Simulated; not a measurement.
# 1T (CdI2-type) CaI₂: c axis length by level of theory

No measured value is used here.

| level (code) | value (Å) |
|---|---|
| LDA | 6.762 |
| PBE | 7.835 |
| rVV10 | 6.905 |
| r²SCAN-D4 | 7.055 |
| HSE06 | 7.674 |

LDA, PBE, HSE06: the cell comes from a level without a dispersion term, which matters for the spacing of layers, chains or molecules. K meshes differ between the levels. The program's density-functional and Hartree–Fock values are scalar-relativistic unless marked +SOC, with PAW data made under PBE.

The program is an electronic-structure code.
